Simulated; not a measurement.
Structure of beta Si3N4, Si vacancy (periodic cell): The frame is taken from a snapshot of dynamics held at 600 K (mean kinetic temperature of the stretch 567 K), run with the CHGNet potential and a short-range wall. The name is that of the starting crystal, which the dynamics can distort; the cell is held at a set size, which can lie a per cent or two off the relaxed lattice, and any defect was built in by hand and is neutral. The stretch lasted under a few ps.

```xyz
83
Lattice="7.5991 0.0000 0.0000 0.0000 13.1620 0.0000 0.0000 0.0000 8.7058" Properties=species:S:1:pos:R:3 pbc="T T T"
Si     2.3690     1.3230     2.2691
Si     0.1682     2.6313     0.7142
Si     5.4651     1.4855     2.0826
Si     1.3967     5.4350     0.7716
Si     6.0769     4.8745     0.6633
Si     3.7460     3.9512     2.0573
N      3.7811     2.2295     2.1844
N      0.0669     4.2850     0.7798
N      0.9020     2.1144     2.1946
N      6.2694     1.8940     0.6694
N      1.4079     6.3454     2.2266
N      2.7786     4.5287     0.7331
N      2.4359     0.2181     0.7323
N      5.3484     4.4971     2.2443
Si     6.2456     7.5815     2.1100
Si     4.0191     9.2076     0.6830
Si     1.4769     8.1570     2.1208
Si     5.1359    12.0874     0.7312
Si     2.2251    11.7077     0.8048
Si     7.3084    10.5961     2.1856
N      7.5725     8.8214     2.0410
N      3.8269    11.0191     0.7577
N      4.9060     8.9024     2.1770
N      2.3522     8.6162     0.7242
N      5.2055    12.8929     2.1760
N      6.5935    11.1593     0.6956
N      6.3111     6.7241     0.5944
N      1.3108    11.3538     2.2846
Si     2.3901     1.2638     5.0953
Si     0.1381     2.6381     3.6574
Si     5.4203     1.4072     5.1255
Si     1.5037     5.4087     3.5897
Si     6.0778     5.0273     3.7195
Si     3.6689     3.9094     5.1413
N      3.9057     2.1973     5.1579
N      0.0880     4.4015     3.6840
N      0.9449     2.0730     5.0696
N      6.2072     1.9721     3.6069
N      1.4072     6.3951     5.0275
N      2.9579     4.4622     3.6464
N      2.3672     0.2205     3.6870
N      5.3316     4.5463     5.1228
Si     6.2517     7.7234     4.9310
Si     3.9591     9.1632     3.6121
Si     1.5830     8.0150     5.0622
Si     5.0596    11.9415     3.6033
Si     2.1229    11.7392     3.8333
Si     7.3187    10.5712     5.1242
N      7.5908     8.8301     5.0146
N      3.6814    10.9345     3.7088
N      4.7829     8.6124     5.0909
N      2.3706     8.4513     3.5892
N      5.1761    12.9528     5.0892
N      6.4445    10.9090     3.6473
N      6.1466     6.7406     3.5399
N      1.2456    11.3455     5.1612
Si     2.4557     1.2069     8.0479
Si     0.2190     2.6334     6.5663
Si     5.4422     1.7705     7.9392
Si     1.3198     5.4266     6.4333
Si     3.4593     3.9766     7.9566
N      3.7840     2.2699     7.9243
N      0.1277     4.2491     6.5510
N      1.0389     2.1562     8.0456
N      6.3509     1.7857     6.4858
N      1.4145     6.3695     7.9702
N      2.7496     4.4127     6.4099
N      2.3378     0.2920     6.5839
N      5.0963     4.4340     8.1190
Si     6.2753     7.6885     7.8018
Si     3.9721     9.1819     6.4663
Si     1.5586     8.1378     7.9397
Si     5.1519    12.0626     6.6423
Si     2.1804    11.6515     6.6345
Si     7.4168    10.5416     8.0496
N      7.5952     8.8405     7.9488
N      3.7685    10.8924     6.5640
N      4.8709     8.7372     7.9804
N      2.4138     8.5222     6.4484
N      5.0995    12.9785     7.9834
N      6.6516    11.1000     6.6177
N      6.3259     6.5862     6.3093
N      1.3512    11.1816     7.9719
```

Computed with PBE, scalar-relativistic without spin-orbit coupling (plane waves to 420 eV, PAW). Sampling: a 2×2×2 Γ-centred mesh; Fermi-Dirac width 0.01 eV; collinear spin, started from moments on atoms next to the defect (it ended at a net 3.5 μB; no other start was tried, so the spin state can be metastable).

Task: What static pressure (without the ions' kinetic part) does the frame have on this sampling and cutoff?

Result: 7.44 GPa

Task: List the forces that the calculation returns.

Result: 
```
atom     Fx     Fy     Fz
----  -----  -----  -----
Si1    0.68  -4.31  -1.20
Si2    2.42  -0.43   0.81
Si3   -2.50  -0.58   3.23
Si4   -2.01   1.08  -1.13
Si5   -0.44   3.03   0.33
Si6   -0.97   0.30   2.66
N7     1.81   0.01  -0.70
N8     0.13   1.66  -0.46
N9     0.09   0.50   0.13
N10   -0.22   0.19   0.70
N11   -0.35   2.17  -2.11
N12    1.38  -1.49   0.26
N13   -0.13   1.95   1.70
N14   -0.29   0.29  -1.71
Si15  -0.36   3.37  -2.33
Si16   0.03   1.57   1.31
Si17   2.02  -1.46   1.09
Si18   0.45  -1.06  -1.66
Si19  -0.69  -1.13   0.01
Si20   1.03  -0.90  -0.21
N21   -2.07   0.13   0.73
N22   -1.46  -2.09  -0.16
N23   -0.28  -2.16  -0.63
N24    1.38  -0.02  -1.07
N25    0.04   2.78   1.22
N26    0.30  -0.82   1.13
N27   -0.54  -1.04   0.77
N28   -0.43  -0.83  -0.39
Si29   2.17  -2.42   1.07
Si30   0.99   1.20  -0.03
Si31   0.18   2.22  -2.09
Si32  -0.08  -0.84   1.65
Si33   0.60   0.16  -0.50
Si34   2.84   0.05  -2.19
N35   -2.06   0.04  -0.28
N36    0.51  -1.05  -0.06
N37   -0.32   1.30   0.14
N38   -1.27  -1.11   0.04
N39   -0.32  -2.39  -0.02
N40   -0.54  -0.14  -1.31
N41    0.78   3.07  -0.30
N42   -1.96  -0.51   0.70
Si43   0.01  -0.75   2.16
Si44  -0.05   0.91  -0.02
Si45  -0.79   3.08  -1.13
Si46   0.34   0.79   1.62
Si47   0.73  -1.25  -3.88
Si48  -0.07  -0.84  -0.13
N49    0.31  -0.65   0.10
N50   -0.05  -0.56   0.05
N51   -0.37   0.73  -1.57
N52    0.79   0.75  -0.18
N53   -0.45  -3.17  -0.24
N54    0.45   0.52   0.40
N55    0.33  -0.14   0.29
N56    0.20  -0.70   1.47
Si57   0.26  -1.57  -0.88
Si58   0.74  -2.09  -0.60
Si59  -2.70  -2.61  -1.51
Si60  -0.10   0.66   1.75
Si61   2.30  -0.08  -0.66
N62   -0.07  -0.06   0.57
N63   -0.64   2.30   0.02
N64   -0.37   0.50  -0.79
N65   -0.42   0.81   1.48
N66   -0.09   0.19  -0.45
N67   -0.82   0.85   2.80
N68    0.44  -1.43  -0.44
N69   -0.01  -0.65  -0.41
Si70  -0.28  -1.49   0.50
Si71   1.31   0.45   1.75
Si72   0.43  -0.83   0.21
Si73   0.18  -2.23  -2.93
Si74   0.86   1.72  -2.17
Si75  -1.53  -0.13  -0.94
N76   -0.25  -1.22  -0.40
N77    0.27   1.50  -0.14
N78   -0.90  -0.32  -1.71
N79   -0.62  -0.16   1.52
N80    0.18   3.49   1.61
N81   -2.04   0.09  -0.76
N82    0.33   2.74   1.14
N83    1.62   0.54   3.37
```
(forces in eV/Å)
